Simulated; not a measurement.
**Element substitutions in Ga**

Consider Ga (space group Cmce, No. 64).

```yaml
crystal:
  lattice:
    - [2.23922, -3.79379, 0.00000]
    - [2.23922, 3.79379, 0.00000]
    - [0.00000, 0.00000, 4.48929]
  atoms:
    - { symbol: Ga, position: [0.65602, 0.34398, 0.41645] }
    - { symbol: Ga, position: [0.34398, 0.65602, 0.58355] }
    - { symbol: Ga, position: [0.84398, 0.15602, 0.91645] }
    - { symbol: Ga, position: [0.15602, 0.84398, 0.08355] }
```

Each row replaces one element on all its sites; cell and atoms are relaxed.

Level of theory: PBEsol (PAW, spin-orbit coupling left out).

```tsv
change	shortest interatomic distance	space group
base	2.484 Å	Cmce (No. 64)
Ga → Ge	2.668 Å	Pm-3m (No. 221)
Ga → Ni	2.271 Å	I4/mmm (No. 139)
Ga → B	1.758 Å	Cmce (No. 64)
```

The magnetic state is the one reached from the starting moments; the real material's order can differ, and small cells can't hold many antiferromagnetic ones. No phonon test of stability was made. As relaxed here, Ge, Ni and B are hypothetical phases, not in the database extracts checked.
